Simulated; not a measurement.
The parent structure is PbI$_{2}$ in the CdI2 type structure (space group P-3m1, No. 164; a = 4.439 Å, c = 6.741 Å; layered).

Levels (PAW): PBEsol-D3(BJ) (420 eV, no spin-orbit coupling); HSE06 (420 eV, spin-orbit coupling left out).

Its gap is 1.92 eV with PBEsol-D3(BJ) and 2.69 eV with HSE06.

Now apply this change: full substitution Pb → Si; the structure is relaxed again.

With PBEsol-D3(BJ) the gap becomes 1.25 eV.

Question: If the HSE06 correction stayed the same, what would the HSE06 gap be, and what does the HSE06 run give?

Answer: A rigid correction of +0.77 eV gives 2.02 eV. The HSE06 run gives 1.90 eV, so the correction itself changes by -0.12 eV.

Single points use the geometry relaxed with PBEsol-D3(BJ). The hybrid gap comes from the SCF mesh plus the semilocal run's edge points and a few special points and is an upper bound. Spin-orbit coupling, missing from the scalar runs, can matter with I and Pb. No phonon test of stability was made. As relaxed here, SiI2 is a hypothetical phase, not in the database extracts checked.
